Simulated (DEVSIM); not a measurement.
Structure: isotype n-n heterojunction Al0.3Ga0.7N/GaN, at 300 K.

Layer 1 from the left is Al0.3Ga0.7N, thickness (μm) 0.210, Nd (cm⁻³) 2.7e16, τn (s) 1.8e-9, τp (s) 1.8e-10. Layer 2 from the left is GaN, thickness (μm) 0.180, Nd (cm⁻³) 3.4e16, τn (s) 1.8e-9, τp (s) 1.8e-9.

Left contact: ohmic. Right contact: ohmic. Voltage is applied to the left contact. Recombination: SRH at mid-gap, radiative. Mobility is μmin + (μ − μmin)/(1 + (N/Nref)^α).

The device is made up for the run: typed textbook-type constants, with dimensions and the other settings drawn at random. Values at 300 K.

Al0.3Ga0.7N: gap (eV) 4.021, affinity (eV) 3.686, permittivity 9.32, Nc (cm⁻³) 2.3e18, Nv (cm⁻³) 4.6e19, μn (cm²/Vs) 444, μp (cm²/Vs) 30, μn,min 55, μp,min 3, Nref,n 2e17, Nref,p 3e17, αn 1, αp 2, B (cm³/s) 1e-11. GaN: gap (eV) 3.43, affinity (eV) 4.1, permittivity 9.5, Nc (cm⁻³) 2.3e18, Nv (cm⁻³) 4.6e19, μn (cm²/Vs) 1200, μp (cm²/Vs) 100, μn,min 55, μp,min 3, Nref,n 2e17, Nref,p 3e17, αn 1, αp 2, B (cm³/s) 1e-11.

Model (solved in DEVSIM): 1D drift-diffusion, Boltzmann statistics, complete ionisation; no tunnelling, impact ionisation, image-force lowering or self-heating. Band offsets follow the typed affinities; no thermionic-emission limit at abrupt steps, no polarisation charge.

### Question
What does the simulation give for the potential step across the device at zero bias, the dark forward voltage at 1 A/cm²?

### Answer
potential step across the device at zero bias 0.408 V; dark forward voltage at 1 A/cm² 0.827 V.
